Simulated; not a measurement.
Base system: WS2 (space group P6_3/mmc, No. 194; a = 3.154 Å, c = 12.141 Å; layered, stacked along the Cartesian z axis).

All numbers come from PBE-D3(BJ) (PAW, no spin-orbit coupling).

Base values:

The width of the top valence band comes out as 1.88 eV, the valence-band top at Γ is 0.00, -1.30, -1.42 eV and the band gap comes out as 0.88 eV.

The change: every lattice vector is stretched by 0.60 %, atoms relaxed at fixed cell.

Problem. What does the calculation give for the energy relative to the base, width of the top valence band, valence-band top at Γ and band gap after the change?

Solution. The energy goes up by 1.4 meV/atom; the width of the top valence band stays essentially unchanged (1.88 eV against 1.86 eV); the valence-band top at Γ (three highest levels, from the VBM) goes from 0.00, -1.30, -1.42 eV to 0.00, -1.22, -1.44 eV; the band gap goes up by 0.04 eV (0.88 eV → 0.92 eV).

With W present, leaving out spin-orbit coupling can change the band edges. The cells carry an imposed strain or load. Whether these cells are dynamically stable was not tested.
